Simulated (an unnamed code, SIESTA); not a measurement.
An unnamed-code input for a self-consistent single point of MgAu3 (Pm-3m, 4 atoms in the cell) (DFT, PBEsol with spin-orbit coupling, plane waves, PAW files made with PBE):

Unnamed-code input:
```yaml
crystal:
  lattice:
    - [4.106530, 0.000000, 0.000000]
    - [0.000000, 4.106530, 0.000000]
    - [0.000000, 0.000000, 4.106530]
  atoms:
    - { symbol: Mg, position: [0.000000, 0.000000, 0.000000] }
    - { symbol: Au, position: [0.500000, 0.500000, 0.000000] }
    - { symbol: Au, position: [0.000000, 0.500000, 0.500000] }
    - { symbol: Au, position: [0.500000, 0.000000, 0.500000] }
basis:
  ecutwfc: 420.0 eV
kpoints:
  mp_grid:
    grid: [6, 6, 6]
hamiltonian:
  xc: pbesol
  pseudopotentials:
    paw: { folder: ./paw }
    kind: paw_fr
magnetization:
  noncollinear: true
  spin_orbit: true
scf:
  occupations:
    method: fermi_dirac
    width: 0.1 eV
output:
  forces: true
  eigenvalues: true
  stress: true
```

Problem. Write the same calculation as an input for SIESTA.

Solution. One input that does it (others would too):

```
# files in the folder: Mg.psml Au.psml (PseudoDojo PBEsol fully relativistic)
SystemName  MgAu3
SystemLabel siesta

NumberOfAtoms                4
NumberOfSpecies              2
%block ChemicalSpeciesLabel
  1 12 Mg
  2 79 Au
%endblock ChemicalSpeciesLabel
LatticeConstant              1.0 Ang
%block LatticeVectors
     4.106530000    0.000000000    0.000000000
     0.000000000    4.106530000    0.000000000
     0.000000000    0.000000000    4.106530000
%endblock LatticeVectors
AtomicCoordinatesFormat      Fractional
%block AtomicCoordinatesAndAtomicSpecies
     0.000000000    0.000000000    0.000000000  1
     0.500000000    0.500000000    0.000000000  2
     0.000000000    0.500000000    0.500000000  2
     0.500000000    0.000000000    0.500000000  2
%endblock AtomicCoordinatesAndAtomicSpecies

XC.functional                GGA
XC.authors                   PBEsol
PAO.BasisSize                DZP
PAO.EnergyShift              0.01 Ry
MeshCutoff                   400 Ry
%block kgrid.MonkhorstPack
    6   0   0  0.0
    0   6   0  0.0
    0   0   6  0.0
%endblock kgrid.MonkhorstPack
OccupationFunction           FD
ElectronicTemperature        1160.45 K
Spin                         spin-orbit
%block DM.InitSpin
  1 0.00 0.00 0.00
  2 0.00 0.00 0.00
  3 0.00 0.00 0.00
  4 0.00 0.00 0.00
%endblock DM.InitSpin

MaxSCFIterations             150
SCF.Mixer.Method             Broyden
SCF.Mixer.Weight             0.1
SCF.Mixer.History            8
SCF.DM.Tolerance             1.0E-04
Diag.ParallelOverK           true
WriteForces                  true
Charge.Mulliken              end
```

Basis settings and potentials, where a program has them, do not carry over. This input uses DFT, GGA PBEsol with spin-orbit coupling, numerical atomic orbitals DZP, PseudoDojo PBEsol fully relativistic norm-conserving potentials (rewritten from UPF to PSML). Both were run: size of the net moment 0.00 μB/atom in the unnamed code and 0.00 in SIESTA.

On SIESTA: the starting cell comes from a database of computed structures (which also holds hypothetical and non-ambient phases and stackings), without a prior relaxation at this level. Values carry the incompleteness of an atom-centred basis. With a pressure of about -18 GPa the cell is away from its equilibrium volume at this level.

On the unnamed code: the starting cell comes from a database of computed structures (which also holds hypothetical and non-ambient phases and stackings), without a prior relaxation at this level. With a pressure of about -4 GPa the cell is away from its equilibrium volume at this level.
